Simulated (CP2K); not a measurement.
Several settings converged on the (110) slab of PbSe (cut from a parent of space group no. 225; 8 atoms in the cell)

```
CELL_PARAMETERS angstrom
      6.10164     0.00000     0.00000
      0.00000     4.31451     0.00000
      0.00000     0.00000    20.47182
ATOMIC_POSITIONS crystal
  Pb 0.00000 0.25000 0.44731
  Pb 0.50000 0.75000 0.34193
  Pb 0.00000 0.25000 0.65807
  Pb 0.50000 0.75000 0.55269
  Se 0.00000 0.75000 0.34193
  Se 0.50000 0.25000 0.44731
  Se 0.00000 0.75000 0.55269
  Se 0.50000 0.25000 0.65807
```

Base method: CP2K with PBE, GPW, TZVP-MOLOPT-SR-GTH basis, GTH-PBE potentials (GTH_POTENTIALS).

Base settings: CUTOFF = 400 Ry; REL_CUTOFF = 40 Ry; SMEAR/METHOD = FERMI_DIRAC; ELECTRONIC_TEMPERATURE = 116.05 K; KPOINTS/SCHEME = MONKHORST-PACK 2 3 1; GAMMA_CENTERED = T; XC_FUNCTIONAL = PBE; Pb/BASIS_SET = TZVP-MOLOPT-SR-GTH; Pb/POTENTIAL = GTH-PBE-q4; Se/BASIS_SET = TZVP-MOLOPT-SR-GTH.

Core times come from one kind of shared machine, to one figure; runs under 30 s give none.

**The vacuum**

The mesh stays at the base's, so the ladder's end is converged at best in this setting alone.

Only quantities that move along the ladder and can be compared are tabulated; forces are left out, as grid noise moves with the cell; the gap is left out on so coarse a mesh.

| vacuum between outermost atoms (Å) | free energy less the last step's (meV/atom) | core time / last (rough) |
|---|---|---|
| 3.0 | -66.93 | – |
| 4.0 | -22.00 | – |
| 5.0 | -7.87 | – |
| 6.0 | -2.95 | – |
| 7.0 | -0.85 | 0.3 |
| 8.0 | -0.26 | 0.3 |
| 10.0 | -0.04 | – |
| 12.0 | -0.01 | 0.4 |
| 14.0 | -0.01 | 0.5 |
| 17.0 | -0.01 | 0.6 |
| 20.0 | -0.01 | 0.6 |
| 30.0 | 0.00 | 1 |

Smallest vacuum between outermost atoms (Å) that holds the free energy within 1 meV/atom of the last step, with all finer ones: 7.0, at about 0.3 of the last step's time; the step before is off by 2.9 meV/atom.

**The k-point mesh**

Moved along: GAMMA_CENTERED.

Only quantities that move along the ladder and can be compared are tabulated.

```csv
KPOINTS/SCHEME,free energy less the last step's (meV/atom),largest difference of a force vector from the last step's (eV/Å)
MONKHORST-PACK 1 2 1,-714.72,0.628
MONKHORST-PACK 2 2 1,163.17,0.445
MONKHORST-PACK 2 3 1,112.61,0.384
MONKHORST-PACK 3 4 1,-23.80,0.095
MONKHORST-PACK 4 5 1,5.31,0.065
MONKHORST-PACK 4 6 1,5.23,0.054
MONKHORST-PACK 5 7 1,-0.43,0.019
MONKHORST-PACK 6 8 1,0.15,0.012
MONKHORST-PACK 7 9 1,0.10,0.007
MONKHORST-PACK 8 11 1,-0.03,0.003
MONKHORST-PACK 9 12 1,0.06,0.002
MONKHORST-PACK 10 14 1,0.00,0.000
```

Coarsest KPOINTS/SCHEME that holds the free energy within 2 meV/atom of the last step, with all finer ones: MONKHORST-PACK 5 7 1; the step before is off by 5.2 meV/atom.

Coarsest KPOINTS/SCHEME that holds the forces within 0.01 eV/Å of the last step, with all finer ones: MONKHORST-PACK 7 9 1; the step before is off by 0.012 eV/Å.

Two neighbours can agree and both be off: MONKHORST-PACK 4 5 1 and MONKHORST-PACK 4 6 1 differ by 0.08 meV/atom in the free energy, yet lie about 5.2 meV/atom from the last step.

On the base run: the starting cell has typed, rounded lattice constants, without a prior relaxation at this level. The slab is cut from that crystal, and its faces are unrelaxed. Its lattice was rescaled by up to half a per cent. Spin polarisation is off, though cut faces can carry moments; a gap of a slab can lie between surface states. Values carry the incompleteness of an atom-centred basis. In the base run, forces exceed 1 eV/Å.

Left out of this page: 1 run of the series outside the window shown, repeating another row's setting, or not comparable.
